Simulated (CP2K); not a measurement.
CP2K 2026.2, DFT, PBE, Gaussian and plane waves, DZVP-MOLOPT bases, GTH-PBE potentials: wurtzite AlN, atoms displaced, 4 atoms. Basis and mesh were picked for this test and aren't claimed converged.

- cell = 3.11, 3.11, 4.98 Å; 90, 90, 120°
- distance to the nearest atom = 1.87 to 1.88 Å
- SCF method = diagonalisation with mixing (no OT or OUTER_SCF section)
- task = scf
- basis = Al=DZVP-MOLOPT-SR-GTH-q3 N=DZVP-MOLOPT-SR-GTH-q5
- GLOBAL/RUN_TYPE = ENERGY_FORCE
- GLOBAL/PRINT_LEVEL = LOW
- QS/METHOD = GPW
- QS/EPS_DEFAULT = 1e-12
- MGRID/CUTOFF = 400 Ry
- MGRID/REL_CUTOFF = 50 Ry
- SCF/SCF_GUESS = ATOMIC
- SCF/EPS_SCF = 1e-06
- SCF/MAX_SCF = 150
- SCF/DIAGONALIZATION/ALGORITHM = STANDARD
- SCF/MIXING/METHOD = BROYDEN_MIXING
- SCF/MIXING/ALPHA = 0.4
- SCF/MIXING/NBUFFER = 8
- KPOINTS/SCHEME = MONKHORST-PACK 4 4 4
- KPOINTS/GAMMA_CENTERED = T
- GLOBAL/PREFERRED_DIAG_LIBRARY = ELPA (default)
- SCF/MIXING/BETA = 0.5 (default)
- MGRID/NGRIDS = 4 (default)
- basis functions = 52

Hardware: Intel Xeon 6 (Granite Rapids), 96 cores on 1 socket, 2 hardware threads a core, 3 L3 cache groups, 3 NUMA nodes.

Run on 64 ranks, it takes 6.5 s from launch to exit:

```bash
OMP_NUM_THREADS=1 mpirun -np 64 cp2k.psmp -i run.inp
```

From its output:

```
 DBCSR| CPU Multiplication driver                                           BLAS (U)
 DBCSR| MPI: Number of processes                                              64
 DBCSR| OMP: Max number of threads                                             1
 GLOBAL| Run type                                                   ENERGY_FORCE
 GLOBAL| FFT library                                                       FFTW3
 GLOBAL| Diagonalization library                                            ELPA
 GLOBAL| Matrix multiplication library                                     COSMA
 GLOBAL| Grid backend                                                       AUTO
 GLOBAL| Total number of message passing processes                            64
 GLOBAL| Number of threads for this process                                    1
                             - Atoms:                                          4
                             - Spherical basis functions:                     52
                        Mixing method:                            BROYDEN_MIXING
 Number of electrons:                                                         16
 Number of occupied orbitals:                                                  8
 Number of molecular orbitals:                                                 8
 Number of orbital functions:                                                 52
 MEMORY| Estimated peak process memory [MiB]                                 381
...
 SUBROUTINE                       CALLS  ASD         SELF TIME        TOTAL TIME
                                MAXIMUM       AVERAGE  MAXIMUM  AVERAGE  MAXIMUM
 CP2K                                 1  1.0    0.006    0.008    5.066    5.066
 qs_forces                            1  2.0    0.000    0.000    5.010    5.010
 qs_energies                          1  3.0    0.001    0.001    4.737    4.737
 scf_env_do_scf                       1  4.0    0.000    0.000    4.478    4.478
 scf_env_do_scf_inner_loop           11  5.0    0.002    0.002    4.478    4.478
 qs_scf_new_mos_kp                   11  6.0    0.000    0.000    2.810    2.963
 do_general_diag_kp                  11  7.0    0.003    0.004    2.810    2.963
 mp_alltoall_i22                   6590  9.6    1.708    1.928    1.708    1.928
 dbcsr_desymmetrize_deep           3691  8.3    0.019    0.021    1.560    1.753
 rebuild_ks_matrix                   12  6.8    0.000    0.000    0.220    1.600
 qs_ks_build_kohn_sham_matrix        12  7.8    0.004    0.004    0.220    1.600
 sum_up_and_integrate                12  8.8    0.000    0.000    0.191    1.572
 integrate_v_rspace                  12  9.8    0.000    0.002    0.191    1.571
 grid_integrate_task_list            12 10.8    0.170    1.549    0.170    1.549
 qs_ks_update_qs_env                 11  6.0    0.000    0.000    0.243    1.473
 transfer_rs2pw                      49  9.0    0.000    0.000    1.173    1.318
 mp_sendrecv_dv                    3087 11.0    1.169    1.314    1.169    1.314
 transfer_rs2pw_200                  13  9.8    0.002    0.003    1.167    1.312
 qs_rho_update_rho_low               12  6.0    0.000    0.000    1.296    1.296
 calculate_rho_elec                  12  7.0    0.000    0.002    1.296    1.296
 density_rs2pw                       12  8.0    0.000    0.000    1.154    1.294
 grid_collocate_task_list            12  8.0    0.140    1.261    0.140    1.261
 dbcsr_complete_redistribute       2899  9.0    0.057    0.077    0.782    0.808
 copy_dbcsr_to_fm                  2035  7.7    0.006    0.006    0.685    0.706
 kpoint_density_transform            12  7.8    0.002    0.002    0.376    0.379
 cp_fm_start_copy_general          2520  8.2    0.031    0.039    0.343    0.353
 copy_fm_to_dbcsr                   864  8.8    0.002    0.002    0.254    0.261
 mp_allgather_i                    5040  9.2    0.218    0.224    0.218    0.224
 mp_alltoall_d11v                 19770 10.2    0.127    0.223    0.127    0.223
 cp_cfm_geeig                        99  8.0    0.000    0.000    0.217    0.219
 write_kpoints_restart               11  6.0    0.000    0.001    0.203    0.203
 mp_cart_sub                       4077  9.7    0.180    0.183    0.180    0.183
 qs_ks_update_qs_env_forces           1  3.0    0.000    0.000    0.028    0.179
 cp_cfm_heevd                        99  9.0    0.000    0.000    0.174    0.176
 cp_cfm_heevd_base                   99 10.0    0.174    0.176    0.174    0.176
 mp_sum_dm                           51  3.9    0.151    0.169    0.151    0.169
 rskp_transform                     828  7.9    0.017    0.151    0.017    0.151
 mp_alltoall_i11v                 12388  9.8    0.117    0.132    0.117    0.132
 mp_sum_d                          9610  9.4    0.117    0.130    0.117    0.130
 init_scf_run                         1  4.0    0.000    0.000    0.123    0.124
 scf_env_initial_rho_setup            1  5.0    0.000    0.000    0.123    0.124
 cp_fm_write_unformatted            379  7.0    0.064    0.087    0.065    0.099
 build_core_hamiltonian_matrix_       1  3.0    0.001    0.001    0.019    0.094
 calculate_ecore_overlap              2  4.0    0.000    0.000    0.080    0.091
 mp_cart_create                    2041  9.7    0.072    0.078    0.072    0.078
 transform_dmat                     432  8.8    0.008    0.069    0.008    0.069
```

Wall times, medians of two to five repeats, each run alone on the node (launch to exit). Unless noted, each process is bound to its own block of adjacent cores. The build: conda-forge: MPICH, OpenMP, OpenBLAS, FFTW, ScaLAPACK, ELPA, COSMA, DBCSR on BLAS; another build can shift the numbers. Scratch files lie in a memory file system.

### Question
What holds this run back, and which change relieves it on the same cores with the result kept within 1.0 meV/atom in energy, 10 meV/Å in forces (largest component)?

### Answer
The largest part is message passing and waiting (mp_*), 61 % of the time from launch to exit. Inside it, the own time of mp_alltoall_i22 takes 1.7 s of 3.9 s. One change that relieves it (others may too): going from 64 ranks to 4 ranks × 16 threads, one of the fastest of the measured ones that keep the result: 6.5 s to 2.9 s (2.3× as fast). The largest move is in message passing and waiting (mp_*): 3.9 s to 0.40 s. These two results differ by: energy equal as printed, forces (largest component) equal as printed. Others tried: 16 ranks × 4 threads (3.0 s). Launch, exit and the like take 0.96 s of the 2.9 s.
